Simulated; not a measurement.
Fault energy of cubic CdTe on sliding a {111} glide plane along <112>

Cell of 6 layers at fixed height, atoms free along the normal alone. Materials are held in the type named, stable or not.

Computed with PBE (plane waves to 420 eV, PAW). No spin–orbit coupling; with elements this heavy it can move edges by tenths of an eV.

```json
[
 {"slide (a/6<112>)": "0.2", "γ (mJ/m²)": "238"},
 {"slide (a/6<112>)": "0.4", "γ (mJ/m²)": "450"},
 {"slide (a/6<112>)": "0.5", "γ (mJ/m²)": "478"},
 {"slide (a/6<112>)": "0.6", "γ (mJ/m²)": "453"},
 {"slide (a/6<112>)": "0.8", "γ (mJ/m²)": "248"},
 {"slide (a/6<112>)": "1.25", "γ (mJ/m²)": "[?]"}
]
```

Problem. Complete the blanks.

Solution. 
- 1.25, γ (mJ/m²): 757
